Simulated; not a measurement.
Consider WC (space group P-6m2, No. 187; a = 2.923 Å, c = 2.846 Å; relaxed with 0.1 eV smearing). Axes: x lies along a and z along c of the hexagonal cell.

All numbers come from PBE (PAW, no spin-orbit coupling), earlier PAW set.

Modification: uniaxial strain ε_yy = −2.01 %, all other strain components held at zero, atoms relaxed at fixed cell.

Problem. Predict the stress tensor and what it implies for the stiffness.

Solution. Stress of the strained cell less that of the base (GPa, compression positive):
```
    5.0     0.0     0.0
    0.0    14.9     0.0
    0.0     0.0     3.6
```

Then −Δσ_ii/ε with ε = -0.0201 gives secant stiffness values (nonlinear terms included at this strain): C22 ≈ 742 GPa, C12 ≈ 248 GPa and C23 ≈ 179 GPa.

As a check, the harmonic strain energy −½ V₀ Δσ:ε is 9.8 meV/atom; the computed energy rise is 9.7 meV/atom.

Whether these cells are dynamically stable was not tested. The final runs are not spin-polarised.
